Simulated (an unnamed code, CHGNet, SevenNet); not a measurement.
## How the lattice constant a of LaWN3 (R3c, No. 161, 10 atoms in the primitive rhombohedral cell; a is given on hexagonal axes; start mp-989524) moves with the method

No measured value is used here.

```json
[
 {"level (code)": "CHGNet 0.3.0", "value (Å)": "5.688"},
 {"level (code)": "SevenNet-0", "value (Å)": "5.709"},
 {"level (code)": "SevenNet-l3i5", "value (Å)": "5.719"},
 {"level (code)": "LDA (unnamed code)", "value (Å)": "5.614"},
 {"level (code)": "PBEsol (unnamed code)", "value (Å)": "5.648"}
]
```

Density-functional levels without +SOC have no spin–orbit coupling. CHGNet 0.3.0, SevenNet-0, SevenNet-l3i5: the relaxation could not lower the start's symmetry, so the cell can be a saddle point above a distorted one. The unnamed code's density-functional and Hartree–Fock values are scalar-relativistic unless marked +SOC, with PAW data made under PBE.

Machine-learned potentials (CHGNet 0.3.0, SevenNet-0, SevenNet-l3i5) are trained on DFT data: a solid inside that data is no test of them.

A start named mp-… is a Materials Project structure, which need not be a measured phase.

The unnamed code is a first-principles code.
